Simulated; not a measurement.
# Na2Te under a change: biaxial strain +1.25 %, plane normal [111], relaxed out of plane

Base system: Na2Te in the anti-fluorite structure (space group Fm-3m, No. 225; a = 7.246 Å). Axes: x, y, z lie along the cube axes.

The change: tensile biaxial strain of 1.25 % in the plane normal to [111], as in epitaxy on a mismatched substrate; the out-of-plane cell vector and the atoms relax.

All numbers come from PBEsol (plane waves to 420 eV, PAW, no spin-orbit coupling). k-mesh 8×8×8 (Γ-centred); smearing 0.05 eV (Fermi–Dirac).

The energy rises by 1.2 meV/atom and the pressure (mean of the normal stresses, compression positive) falls by 3.3 kbar to -3.2 kbar. The band gap decreases by 0.09 eV to 1.93 eV and the gap character stays direct at Γ. The electron mass is still 0.21 mₑ (at Γ) and the valence-band top at Γ (three highest levels, from the VBM) changes from 0.00, 0.00, 0.00 eV to 0.00, -0.06, -0.06 eV. The valley order (the lowest conduction-band minima on the path, energy above the VBM, named in the base's zone) becomes Γ 1.93 eV; X along [001] 2.90 eV (base: Γ 2.02 eV; X along ⟨100⟩ 2.94 eV) and the out-of-plane strain comes out as -0.79 %. The ratio −ε⊥/ε∥ is 0.64 and the mean in-plane stress (compression positive) comes out as -0.5 GPa.

Cost of the whole job for the changed cell (relaxation, final SCF and bands): around 30 core-seconds (rough).

With Te present, leaving out spin-orbit coupling can change the band edges. Masses are band curvatures over ±0.01 Å⁻¹ around the edge. Stability against distortions was not tested. Labels are those of the standard path for the cell's own space group.

The program is a quantum-chemistry and plane-wave code.
